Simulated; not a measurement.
A calculation on CoGe (C2/m, No. 12, 8 atoms in the cell; start mp-21237) returned equilibrium volume per atom 13.39 Å³/atom, formation enthalpy -0.205 eV/atom.

Question: Which level of theory produced these numbers?
(A) PBE-D4
(B) LDA
(C) PBE-D3(BJ)
(D) PBE

Answer: D, PBE

The others give: PBE-D3(BJ) 12.93 Å³/atom, -0.272 eV/atom; PBE-D4 12.95 Å³/atom, -0.274 eV/atom; LDA 12.48 Å³/atom, -0.333 eV/atom.

Unless a cell is named, each level is at its own relaxed cell (LDA 12.48, PBE 13.39, PBE-D3(BJ) 12.93, PBE-D4 12.95 Å³/atom).

The crystal itself was run without spin with PBE-D3(BJ), PBE-D4, LDA, PBE; a magnetic state was not tried in these runs.

Caveats: the relaxation could not lower the start's symmetry, so the cell can be a saddle point above a distorted one (PBE-D3(BJ), PBE-D4, LDA, PBE). The program's density-functional and Hartree–Fock values are scalar-relativistic unless marked +SOC, with PAW data made under PBE.

A start named mp-… is a Materials Project structure, which need not be a measured phase.
